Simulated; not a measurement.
We look at the energy of one form of RuTe over another. The value is E(A) − E(B), in meV per atom.

A: RuTe (CsCl type, Pm-3m), 2 atoms in the cell; this is a structure built by hand that this text hasn't matched to a measured one; metallic (partly filled levels) with PBE; spin state with PBE: run without spin, k-point mesh 10×10×10 on the run's own vectors.
```
RuTe
1.0
    3.32152     0.00000     0.00000
    0.00000     3.32152     0.00000
    0.00000     0.00000     3.32152
Ru Te
1 1
Direct
  0.00000   0.00000   0.00000
  0.50000   0.50000   0.50000
```

B: RuTe (Pmma), 4 atoms in the cell; this is a structure built by hand that this text hasn't matched to a measured one; metallic (partly filled levels) with PBE; spin state with PBE: run without spin, k-point mesh 10×8×8 on the run's own vectors.
```
RuTe
1.0
    0.00000    -3.17865     0.00000
   -4.50766     0.00000     0.00000
    0.00000     0.00000    -5.94009
Ru Te
2 2
Direct
  0.00000   0.75000   0.13824
  0.00000   0.25000   0.86176
  0.50000   0.75000   0.76979
  0.50000   0.25000   0.23021
```

Computed with an electronic-structure code (plane waves, PAW), the program's default PAW set, cutoff 420 eV, 500 eV for r2SCAN. The structures are at rest with PBE; other levels are single points on them, but for the rows marked own geometry. Neutral cells; Fermi-Dirac smearing of at most 0.05 eV in the solids, energies taken to zero width. The lattices are those relaxed with PBE, so at other levels the solids can be strained, which adds to the spread. A dispersion term (D3(BJ), or D4 for r2SCAN) was computed beside these levels and is taken off wherever the name lacks it. Nuclei at rest; no vibrational terms. Spin-orbit coupling is left out. No Hubbard U is applied.

Levels: PBE, PBE+D3(BJ), PBEsol, r2SCAN, r2SCAN+D4, r2SCAN (own geometry).

Question: Which lies lower at each level?

Answer: RuTe (Pmma) (B): PBE (60), PBEsol (22), r2SCAN (122), r2SCAN+D4 (96), r2SCAN (own geometry) (125); RuTe (CsCl type, Pm-3m) (A): PBE+D3(BJ) (-28) (values in meV/atom; within 4 meV/atom of zero counts as too close to call). The levels span 153 meV/atom, from PBE+D3(BJ) (-28) to r2SCAN (own geometry) (125). They disagree on the sign.

The program is an electronic-structure code.
